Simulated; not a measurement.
## Step by step: formation energy of HC6 (Cm) from the elements

We look at the formation energy of HC6 (Cm) from the elements. Reaction: 6 C (graphite) + 1/2 H2 (gas) → HC6 (Cm). Negative: the products are lower in energy. The value is per atom of the solid.

HC6 (Cm), 14 atoms in the cell; this is a structure built by hand that this text hasn't matched to a measured one. Conventional cell: a = 12.846 Å, b = 2.467 Å, c = 7.548 Å, α = γ = 90.00°, β = 92.36°.

Setting: static, neutral cells (PAW) whose structures rest at the PBE+D3(BJ) level. The program runs with its default PAW set. Other levels take these structures. The lattices are those relaxed with PBE+D3(BJ), so at other levels the solids can be strained. A dispersion term (D3(BJ), or D4 for r2SCAN) was computed beside these levels and is taken off wherever the name lacks it.

Total energies of the cells in eV, at zero smearing width. They compare only within one column; the weights balance every element.

```json
[
 {"cell": "HC6 (Cm)", "atoms": "14", "weight": "+1", "r2SCAN": "-3051.45898"},
 {"cell": "C (graphite)", "atoms": "4", "weight": "−3", "r2SCAN": "-1006.66207"},
 {"cell": "H2 (gas)", "atoms": "2", "weight": "−1", "r2SCAN": "-31.88988"}
]
```

r2SCAN: (-3051.45898) − 3 × (-1006.66207) − (-31.88988) = 0.417 eV; dividing by 14 atoms gives 0.03 eV/atom.

What follows from the r2SCAN value: A formula unit of HC6 has 7 atoms, so it forms with 0.0298 × 7 = 0.209 eV, or 20.2 kJ/mol at 96.485 kJ/mol per eV.
